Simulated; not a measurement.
The parent structure is GaNi in the CsCl type structure (space group Pm-3m, No. 221; a = 2.8736 Å; not spin-polarised; relaxed with 0.1 eV smearing). Axes: x, y, z lie along the cube axes.

Method: plane-wave PAW DFT at the PBEsol level (unnamed code 420 eV), scalar-relativistic without spin-orbit coupling.

Strains are applied to the cell and any free atomic positions relax; under biaxial strain the out-of-plane vector relaxes too.

One change was made to it. Results:

```json
[
 {"quantity": "pressure", "base": "0.0 GPa", "after": "4.3 GPa"},
 {"quantity": "energy relative to the base (free energy F)", "base": "0 meV/atom", "after": "+3.6 meV/atom"}
]
```

Task: Which change produced these results?
A. biaxial strain −0.87 %, plane normal [111], relaxed out of plane
B. uniaxial strain ε_xx = −5.42 %
C. biaxial strain −4.26 %, plane normal [110], relaxed out of plane
D. isotropic strain −0.77 %

Result: D, isotropic strain −0.77 %. For comparison, the energy relative to the base in the other runs: biaxial strain −0.87 %, plane normal [111], relaxed out of plane gives +1.9 meV/atom; biaxial strain −4.26 %, plane normal [110], relaxed out of plane gives +46 meV/atom; uniaxial strain ε_xx = −5.42 % gives +25 meV/atom.

Whether these cells are dynamically stable was not tested. Starting moments died away, wholly or in part, for the base; another magnetic solution may exist. All final runs are without spin polarisation.
